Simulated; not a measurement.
**Pressure series in InHO2**

Take InHO₂ (space group Pmn2_1, No. 31) as the base.

```
CELL_PARAMETERS angstrom
      3.29180     0.00000     0.00000
      0.00000     4.56342     0.00000
      0.00000     0.00000     5.29418
ATOMIC_POSITIONS crystal
  In 0.00000 0.73217 0.99958
  In 0.50000 0.26783 0.49958
  H  0.00000 0.79056 0.48331
  H  0.50000 0.20944 0.98331
  O  0.00000 0.52650 0.63432
  O  0.50000 0.47350 0.13432
  O  0.00000 0.97963 0.36479
  O  0.50000 0.02037 0.86479
```

Cell and atoms are relaxed at each pressure.

Computed with plane-wave PAW DFT at the PBEsol level (unnamed code 420 eV), scalar-relativistic without spin-orbit coupling.

Notes on the quantities. enthalpy: H = E + PV relative to the base's energy.

```tsv
change	density	shortest interatomic distance	band gap	enthalpy	electron mass
base	6.17 g/cm³	2.016 bohr	1.99 eV	–	0.23 mₑ (at Γ)
pressure −1 GPa	6.13 g/cm³	2.008 bohr	1.93 eV	-0.06 eV/atom	0.23 mₑ (at Γ)
pressure 0.3 GPa	6.18 g/cm³	2.016 bohr	2.00 eV	+0.02 eV/atom	0.23 mₑ (at Γ)
pressure 3 GPa	(withheld)	(withheld)	2.11 eV	+0.18 eV/atom	0.24 mₑ (at Γ)
pressure 5 GPa	6.39 g/cm³	(withheld)	(withheld)	+0.30 eV/atom	0.24 mₑ (at Γ)
pressure 7.5 GPa	6.48 g/cm³	2.082 bohr	2.26 eV	+0.45 eV/atom	0.25 mₑ (at Γ)
```

Q: Fill in the withheld entries from the trend.

A: 
- pressure 3 GPa, density: 6.31 g/cm³
- pressure 3 GPa, shortest interatomic distance: 2.040 bohr
- pressure 5 GPa, shortest interatomic distance: 2.058 bohr
- pressure 5 GPa, band gap: 2.18 eV

Load acts through the strain it causes; cell and atoms are relaxed under it. Effective masses come from finite differences of ±0.01 Å⁻¹. No phonon test of stability was made. Competing high-pressure phases were not computed.
